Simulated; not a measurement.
By PBEsol, the system below comes out a metal.

Given:

```yaml
crystal:
  lattice:
    - [2.72514, 0.00000, 0.00000]
    - [0.00000, 2.72514, 0.00000]
    - [1.36257, -1.36257, 1.92697]
  atoms:
    - { symbol: Ir, position: [0.00000, 0.00000, 0.00000] }
```

Space group of this cell: Fm-3m, fcc (Cu type). The cell is taken as given; by PBEsol its mean pressure is -6.8 GPa.

Calculation: PBEsol (plane waves, PAW).

Varied: the period of the mesh across the current. Costs are rough processor-time ratios of whole runs on one shared host; the tightest setting serves as the reference and is not exact either. The current runs along the normal of (001).

| setting | rough cost against the tightest | ballistic conductance per area (both spins) (× 10¹⁵ S/m²) |
|---|---|---|
| 10×10 | about 1/9 | 1.98 |
| 16×16 | about 1/7 | 2.18 |
| 24×24 | about 1/5 | 2.11 |
| 42×42 | about 1/2 | 2.01 |
| 74×74 | 1 | ? |

Estimate from the trend what the tightest setting gives. Which is the loosest setting from which on the ballistic conductance per area (both spins) stays within 0.20 × 10¹⁵ S/m² of that, and at what cost?

The tightest setting gives 2.04 × 10¹⁵ S/m². 10×10 suffices; its cost against the tightest setting's is about 1/9. Every setting of the series meets this tolerance; the loosest misses by 0.055 × 10¹⁵ S/m².
